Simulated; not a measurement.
Consider a periodic stack without vacuum, silicon (0 0 1) on cubic SrTiO3 (0 0 1) (film strained to the substrate, started from cuts of the bulks and a machine-learned relaxation; slabs Sr3Ti4O11 and Si12, which can lie off the formulas): substrate slab Sr3Ti4O11, film Si12, surface cells [[0, 1], [-1, 0]] and [[1, 0], [1, 1]], film strained by +1.8 and +1.8 %, outermost planes OTi/OTi and Si/Si as cut, which need not be the usual terminations and can put a slab off its formula. Its start:

```xyz
30
Lattice="3.9367 -0.0004 -0.0196 -0.0003 3.9345 -0.1334 0.1746 -1.0500 30.1681" Properties=species:S:1:pos:R:3 pbc="T T T"
Sr     3.6827    -0.5575     2.8666
Ti     1.7684     1.3061     0.8639
O      3.5456     1.3527     0.9050
O      1.5144    -0.6066     0.7693
O      1.5876     1.4995     2.7913
Sr     3.6766    -0.3574     6.7909
Ti     1.7116     1.5046     4.7716
O      3.5845     1.5383     4.7522
O      1.6148    -0.4200     4.8159
O      1.6252     1.5960     6.7233
Sr     3.7123    -0.1565    10.7171
Ti     1.7229     1.7187     8.6953
O      3.6072     1.6587     8.6777
O      1.6368    -0.3119     8.7671
O      1.6294     1.7042    10.6612
Ti     1.8230     1.8995    12.6001
O      3.6015     1.8436    12.5240
O      1.5790    -0.1289    12.8306
Si     3.5334    -0.1706    15.7622
Si     1.5547     0.3221    14.5660
Si     1.6057     1.9370    18.4138
Si     3.5670     1.8501    17.0555
Si     3.5874     0.0572    21.1650
Si     1.6122     0.0162    19.8272
Si     1.6346     2.1147    23.8037
Si     3.5960     2.0709    22.4461
Si     3.6197     0.2849    26.5558
Si     1.6438     0.1946    25.2172
Si     1.6307     1.8384    29.0708
Si     3.5956     2.3064    27.8494
```

The start was prepared with a machine-learned potential and then 12 earlier steps of this same PBE relaxation, so it already lies close to the minimum. The result is one local minimum, with the in-plane cell held and forces under 0.04 eV/Å; the film can end far from its bulk form.

Method: PBE (plane waves to 420 eV, PAW). Scalar-relativistic, without spin–orbit coupling; the runs are not spin-polarised; PBE gaps are too small against experiment. Its k-point mesh 6×6×1, Fermi–Dirac width 0.05 eV.

Task: Work out the geometry of the relaxed interface from the nearly relaxed start above, which changes little.

Result: 
```
Item                                                                                        Value
--------------------------------------------------------------------------------  ---------------
interface area                                                                            15.5 Å²
period                                                                                    30.12 Å
heights between the nearest atoms of the two slabs at the two interfaces          1.74 and 1.74 Å
Si–Ti contacts across the interfaces within 1.22 times the sum of covalent radii   4, mean 2.77 Å
O–Si contacts across the interfaces within 1.22 times the sum of covalent radii    2, mean 1.79 Å
```
